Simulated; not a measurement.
Here is the system:

```yaml
crystal:
  lattice:
    - [5.68454, 0.00000, 0.00000]
    - [2.84227, 4.92295, 0.00000]
    - [2.84227, -1.64098, 2.36477]
  atoms:
    - { symbol: Tl, position: [0.00000, 0.00000, 0.00000] }
    - { symbol: Br, position: [0.00000, 0.50000, 0.50000] }
```

No spin polarisation.

Method: PBE (plane waves to 420 eV, PAW, no SOC). k-mesh 8×8×8 (Γ-centred); smearing 0.05 eV (Fermi–Dirac).

What is the computed mean in-plane stress (compression positive)?

+0.2 GPa.

Predict the gap character.

Direct at L.

What is the computed electron mass?

0.18 mₑ along k, 0.24 mₑ across (at X).

What is the computed space group?

R-3m (No. 166).

Spin-orbit coupling, missing from the scalar runs, can matter with Tl. The cells carry an imposed strain or load. Masses are band curvatures over ±0.01 Å⁻¹ around the edge. Along k means along the line from Γ to the band edge. No phonon test of stability was made. The cell was made from TlBr in the CsCl type structure (space group Pm-3m, No. 221) by this change: biaxial strain −0.83 %, plane normal [111], relaxed out of plane.

The program is a code for electronic structure.
